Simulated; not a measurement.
Functionals compared on the (11-21) surface of MgB2 in its 1x1 cell (cut with top plane Mg, bottom plane 2 B), outermost plane spacing 0.70 Å in the ideal cut, in the program (plane waves, PAW). The structure was relaxed with PBE; the other rows are single points on it, each with its references at the same level. Cutoff 420 eV (500 eV for r2SCAN). The surface energy is the mean of two unlike faces.

Model: 24-atom slab, B16Mg8, 10.6 Å thick at the start, 9x9x1 mesh, Fermi-Dirac 0.1 eV, dipole correction, all atoms relaxed; start symmetry kept, larger cells not searched; no spin, no spin-orbit, no U. These notes are the PBE run's.

```tsv
functional	surface energy (J/m²)	work function of the top face (eV)	rough cost of the single point
PBE	2.27	3.42	–
LDA	2.56	3.63	very roughly 110 core-seconds
PBEsol	…	…	roughly 100 core-seconds
RPBE	2.12	3.30	about 110 core-seconds (a rough figure)
r2SCAN	2.40	3.42	around 4 core-minutes (rough)
```

Question: Some entries are withheld; supply them.

Answer: 
- PBEsol, surface energy (J/m²): 2.48
- PBEsol, work function of the top face (eV): 3.47

The program is a code for electronic structure.
